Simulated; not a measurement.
**A computed series for Se: element substitutions**

Base system: Se (space group P3_121, No. 152; a = 4.039 Å, c = 5.121 Å; made of chains).

Each row replaces one element on all its sites; cell and atoms are relaxed. None of the three substituted cells keeps the chains: W relaxes to body-centred cubic (Im-3m), Pd to face-centred cubic (Fm-3m) and Rh to simple cubic (Pm-3m).

Levels (PAW): PBEsol (420 eV, scalar-relativistic without spin-orbit coupling); r2SCAN (500 eV, without spin-orbit coupling).

Pressures by level, all at the geometries relaxed with PBEsol:

```tsv
case	PBEsol	r2SCAN
base	0.0 GPa	1.9 GPa
Se → W	0.0 GPa	(withheld)
Se → Pd	0.0 GPa	(withheld)
Se → Rh	0.0 GPa	(withheld)
```

Question: Some entries are withheld; estimate them.

Answer: 
- Se → W, r2SCAN: 4.6 GPa
- Se → Pd, r2SCAN: 4.9 GPa
- Se → Rh, r2SCAN: 3.3 GPa

Single points use the geometry relaxed with PBEsol. Their cutoffs differ, which shifts pressures a little. Stability against distortions was not tested. Simple cubic Rh is a hypothetical phase; real Rh is face-centred cubic. The final runs are not spin-polarised. No dispersion term is included in the PBEsol runs. Rh and Pd have a high density of states at the Fermi level and may be magnetic at this level.
